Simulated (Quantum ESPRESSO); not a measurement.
Quantum ESPRESSO run on BeO (P6_3mc, 4 atoms in the cell): zone-centre phonon calculation.

Method: PBE, PseudoDojo standard norm-conserving (PBE) pseudopotentials (plane waves; Quantum ESPRESSO).

```
CELL_PARAMETERS angstrom
      2.69190     0.00000     0.00000
     -1.34595     2.33125     0.00000
      0.00000     0.00000     4.36686
ATOMIC_POSITIONS crystal
  Be 0.66667 0.33333 0.50000
  Be 0.33333 0.66667 0.00000
  O  0.66667 0.33333 0.87800
  O  0.33333 0.66667 0.37800
```

Reference input (self-consistent single point, DFT, PBE, plane waves, PseudoDojo standard norm-conserving (PBE) pseudopotentials): ecutwfc = 90 Ry; occupations = smearing; smearing = fermi-dirac; degauss = 0.0036749 Ry; potentials = {Be: Be.upf, O: O.upf}; K_POINTS = automatic 8 8 5 0 0 0; conv_thr = 1e-09 Ry. This run's input differs from it in these lines:

```diff
@@ -14,5 +14,4 @@
     ecutwfc = 90
-    occupations = 'smearing'
-    smearing = 'fermi-dirac'
-    degauss = 0.0036749
+    occupations = 'fixed'
+    nbnd = 18
 /
@@ -30,3 +29,3 @@
 K_POINTS {automatic}
-8 8 5  0 0 0
+6 6 3  0 0 0
```

Step 2 (ph.x):

```fortran
phonons at the zone centre
&INPUTPH
    outdir = './out'
    tr2_ph = 1.0d-14
    fildyn = 'dyn.G'
    epsil = .true.
/
0.0 0.0 0.0
```

Step 3 (dynmat.x):

```fortran
&INPUT
    fildyn = 'dyn.G'
    asr = 'simple'
/
```

The program printed (abridged):

Output of step 1:

```
     Self-consistent Calculation

     iteration #  1     ecut=    90.00 Ry     beta= 0.70

     total energy              =    -122.26516196 Ry
     estimated scf accuracy    <       0.53221479 Ry

     iteration #  2     ecut=    90.00 Ry     beta= 0.70

     total energy              =    -122.40149428 Ry
     estimated scf accuracy    <       0.28014922 Ry

     iteration #  3     ecut=    90.00 Ry     beta= 0.70

     total energy              =    -122.45808510 Ry
     estimated scf accuracy    <       0.00261436 Ry

   [... 3 blocks of this kind left out ...]

     iteration #  7     ecut=    90.00 Ry     beta= 0.70

     total energy              =    -122.45855424 Ry
     estimated scf accuracy    <       0.00000001 Ry

     iteration #  8     ecut=    90.00 Ry     beta= 0.70
     End of self-consistent calculation

     highest occupied, lowest unoccupied level (ev):     6.3761   14.1235

!    total energy              =    -122.45855424 Ry
     estimated scf accuracy    <          7.5E-10 Ry

     convergence has been achieved in   8 iterations

     Forces acting on atoms (cartesian axes, Ry/au):

     atom    1 type  1   force =    -0.00000000   -0.00000000    0.00016911
     atom    2 type  1   force =    -0.00000000    0.00000000    0.00016911
     atom    3 type  2   force =     0.00000000   -0.00000000   -0.00016911
     atom    4 type  2   force =     0.00000000    0.00000000   -0.00016911

     Total force =     0.000338     Total SCF correction =     0.000002

          total   stress  (Ry/bohr**3)                   (kbar)     P=       47.89
   0.00031690   0.00000000   0.00000000           46.62        0.00        0.00
   0.00000000   0.00031690   0.00000000            0.00       46.62        0.00
   0.00000000   0.00000000   0.00034291            0.00        0.00       50.44

   JOB DONE.
```

Output of step 2:

```
     Reading xml data from directory:

     ./out/pwscf.save/

     G-vector sticks info
     --------------------
     sticks:   dense  smooth     PW     G-vecs:    dense   smooth      PW
     Sum         649     649    199                21445    21445    3453

     Reading collected, re-writing distributed wavefunctions in ./out/

     Number and degeneracy of irreps per q-point
       N         xq(1)         xq(2)         xq(3)   N irreps
       1   0.000000000   0.000000000   0.000000000       8
        1   1   1   1   2   2   2   2

     Calculation of q =    0.0000000   0.0000000   0.0000000

     phonons at the zone centre

     bravais-lattice index     =            4
     lattice parameter (alat)  =       5.0870  a.u.
   [... lines left out ...]
     There are    8 irreducible representations

     Representation     1      1 modes -  To be done

     Representation     2      1 modes -  To be done

     Representation     3      1 modes -  To be done

     Representation     4      1 modes -  To be done

     Representation     5      2 modes -  To be done

     Representation     6      2 modes -  To be done

     Representation     7      2 modes -  To be done

     Representation     8      2 modes -  To be done

     Alpha used in Ewald sum =   2.8000
     Electric Fields Calculation

      iter #   1   av.it.:   7.1
      thresh= 1.000E-02 alpha_mix =  0.700 |ddv_scf|^2 =  2.682E-08

      iter #   2   av.it.:  12.7
      thresh= 1.638E-05 alpha_mix =  0.700 |ddv_scf|^2 =  1.452E-09

   [... 3 blocks of this kind left out ...]

      iter #   6   av.it.:  13.4
      thresh= 4.194E-08 alpha_mix =  0.700 |ddv_scf|^2 =  4.259E-16

     End of electric fields calculation
          Dielectric constant in cartesian axis

          (       3.060495835       0.000000000       0.000000000 )
          (       0.000000000       3.060495835       0.000000000 )
          (       0.000000000       0.000000000       3.126183274 )

          Effective charges (d Force / dE) in cartesian axis without acoustic sum rule applied (asr)

           atom    1  Be    Mean Z*:        1.81405
      Ex  (        1.79374        0.00000        0.00000 )
      Ey  (        0.00000        1.79374       -0.00000 )
      Ez  (        0.00000       -0.00000        1.85467 )
           atom    2  Be    Mean Z*:        1.81405
      Ex  (        1.79374        0.00000        0.00000 )
      Ey  (        0.00000        1.79374       -0.00000 )
      Ez  (        0.00000        0.00000        1.85467 )
           atom    3  O     Mean Z*:       -1.81522
   [... lines left out ...]

     freq (   1-   2) =         39.6  [cm-1]   --> E_1             I+R
     freq (   3-   3) =         48.0  [cm-1]   --> A_1             I+R
     freq (   4-   5) =        330.8  [cm-1]   --> E_2             R
     freq (   6-   6) =        696.8  [cm-1]   --> A_1             I+R
     freq (   7-   8) =        700.1  [cm-1]   --> E_2             R
     freq (   9-   9) =        720.3  [cm-1]   --> B_1
     freq (  10-  11) =        737.0  [cm-1]   --> E_1             I+R
     freq (  12-  12) =        879.4  [cm-1]   --> B_1
   JOB DONE.
```

Output of step 3:

```
     diagonalizing the dynamical matrix ...

 q =      0.00000000     0.00000000     0.00000000
 **************************************************************************
     freq (    1) =      -0.000000 [THz] =      -0.000010 [cm-1]
 ( -0.189234   0.000000     0.359536   0.000000     0.291418   0.000000   )
 ( -0.189234   0.000000     0.359536   0.000000     0.291418   0.000000   )
 ( -0.189234   0.000000     0.359536   0.000000     0.291418   0.000000   )
 ( -0.189234   0.000000     0.359536   0.000000     0.291418   0.000000   )
     freq (    2) =      -0.000000 [THz] =      -0.000007 [cm-1]
 (  0.117828   0.000000    -0.267036   0.000000     0.405966   0.000000   )
 (  0.117828   0.000000    -0.267036   0.000000     0.405966   0.000000   )
   [... lines left out ...]
 ( -0.345337   0.000000     0.034339   0.000000     0.000000   0.000000   )
     freq (   12) =      26.310910 [THz] =     877.637478 [cm-1]
 ( -0.000000   0.000000    -0.000000   0.000000    -0.698467   0.000000   )
 ( -0.000000   0.000000    -0.000000   0.000000     0.698467   0.000000   )
 (  0.000000   0.000000     0.000000   0.000000    -0.110202   0.000000   )
 (  0.000000   0.000000     0.000000   0.000000     0.110202   0.000000   )
 **************************************************************************
```

The run converged in 8 iterations. 

Summary of the result:
| Item | Result |
|---|---|
| Free energy E − TS | -1666.1335 eV |
| Top of the valence band (on the code's own zero) | 6.38 eV |
| Gap on the k-point mesh | 7.75 eV |
| Pressure | 4.79 GPa |
| Largest force (vector length) | 0.004 eV/Å |
| Zone-centre frequencies (cm⁻¹; negative means imaginary) | 0, 0, 0, 328, 328, 695, 699, 699, 719, 736, 736, 878 |
| ε∞ at this k-point mesh, which may be far from converged in small-gap cells (xx, yy, zz) | 3.06, 3.06, 3.13 |
| Born charges at this mesh (mean of the diagonal, e) | Be 1.81, Be 1.81, O -1.81, O -1.81 |

The starting cell has typed, rounded lattice constants, without a prior relaxation at this level. Its lattice was rescaled by up to half a per cent. With a pressure of about 5 GPa the cell is away from its equilibrium volume at this level. The frequencies listed for the zone centre hold no LO-TO term.
